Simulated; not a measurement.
Take PbTiO$_{3}$ (space group P4mm, No. 99; a = 3.8604 Å, c = 4.2601 Å) as the base.

Level of theory: PBEsol, PAW, 420 eV (scalar-relativistic without spin-orbit coupling).

One change was made to it. Results:

| quantity | base | after |
|---|---|---|
| band gap | 1.70 eV | 1.53 eV |
| gap character | indirect, X → Z | indirect, X → Z |
| lattice parameter a | 3.860 Å | 3.851 Å |

Name the change that was made.
A) pressure 45 GPa
B) pressure −2 GPa
C) pressure −1 GPa
D) pressure 4.2 GPa
E) pressure 9 GPa

E, pressure 9 GPa. For comparison, the band gap in the other runs: pressure −2 GPa gives 1.83 eV; pressure 4.2 GPa gives 1.59 eV; pressure 45 GPa gives 1.18 eV; pressure −1 GPa gives 1.77 eV.

Spin-orbit coupling, missing from the scalar runs, can matter with Pb. Load acts through the strain it causes; cell and atoms are relaxed under it. No phonon test of stability was made. No other phases were tried under pressure. The final runs are not spin-polarised.
